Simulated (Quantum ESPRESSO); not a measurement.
Troubleshooting Quantum ESPRESSO: a failed run on MgSiN2 (Pna2_1, 16 atoms in the cell). The aim is a self-consistent single point with DFT, PBE, plane waves, GBRV 1.5 ultrasoft (PBE) pseudopotentials.

Cell that was meant: a = 5.2694 Å, b = 6.4611 Å, c = 4.9846 Å, α = 90.00°, β = 90.00°, γ = 90.00°.

Part of the input:

```fortran
Mg    24.3050  mg_pbe_v1.4.uspp.F.UPF
Si    28.0850  si_pbe_v1.uspp.F.UPF
N     14.0070  n_pbe_v1.2.uspp.F.UPF
ATOMIC_POSITIONS cartesian
Mg    5.808682925   10.708353867    9.299184574
Mg    4.148945430    1.501298905    4.589401256
Mg    9.127759608    4.603527481    4.589401256
```

Output (repeated stretches shortened):

```
     This program is part of the open-source Quantum ESPRESSO suite
     for quantum simulation of materials; please cite

 %%%%%%%%%%%%%%%%%%%%%%%%%%%%%%%%%%%%%%%%%%%%%%%%%%%%%%%%%%%%%%%%%%%%%%%%%%%%%%
     Error in routine read_cards (1):
     unknown option for ATOMIC_POSITION: ATOMIC_POSITIONS CARTESIAN
 %%%%%%%%%%%%%%%%%%%%%%%%%%%%%%%%%%%%%%%%%%%%%%%%%%%%%%%%%%%%%%%%%%%%%%%%%%%%%%

     stopping ...
```

Problem. Read the log: what does the program object to, and what is the fix?

Solution. The fault is a value that the program does not know. The key takes a closed list of words, and names differ between codes. Here it is `cartesian` on the ATOMIC_POSITIONS card. To fix it, use the accepted word that matches the unit of the coordinates, which is `bohr` here. Another accepted word, such as `angstrom`, would pass the reader but place the atoms wrongly. The program stopped before any SCF iteration.

The sound input it was made from differs as follows (other fixes are possible):
```diff
-ATOMIC_POSITIONS cartesian
+ATOMIC_POSITIONS bohr
```

With that input, the run converged in 11 iterations: free energy E − TS -9553.5908 eV; top of the valence band (on the code's own zero) 7.82 eV; gap on the k-point mesh 4.46 eV; pressure 4.70 GPa; largest force (vector length) 0.180 eV/Å (DFT, PBE, plane waves, GBRV 1.5 ultrasoft (PBE) pseudopotentials).

On the sound input: the starting cell comes from a database of computed structures (which also holds hypothetical and non-ambient phases and stackings), without a prior relaxation at this level. With a pressure of about 5 GPa the cell is away from its equilibrium volume at this level. The shifted mesh does not hold Γ, so a gap read on it misses any band edge there.
